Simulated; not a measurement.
Base system: PbSe in the rock salt structure (space group Fm-3m, No. 225).

```yaml
crystal:
  lattice:
    - [0.00000, 3.10888, 3.10888]
    - [3.10888, 0.00000, 3.10888]
    - [3.10888, 3.10888, 0.00000]
  atoms:
    - { symbol: Se, position: [0.00000, 0.00000, 0.00000] }
    - { symbol: Pb, position: [0.50000, 0.50000, 0.50000] }
```

Cartesian axes are those of the cell as printed.

Method: Kohn–Sham DFT with the PBE functional, run with PAW and 420 eV plane waves, spin-orbit coupling left out.

For the base:

- Pressure: -0.01 GPa

One thing is altered: biaxial strain +4.78 %, plane normal [110], relaxed out of plane (Cartesian); in-plane vectors clamped, the third vector and the atoms free.

Task: What does the calculation give for the out-of-plane strain and pressure after the change?

Result: The out-of-plane strain amounts to -3.22 %; the pressure (mean of the normal stresses, compression positive) drops by 2.36 GPa, from -0.01 GPa to -2.37 GPa.

A biaxial case was relaxed in a doubled cell and then solved in the primitive one. Whether these cells are dynamically stable was not tested.
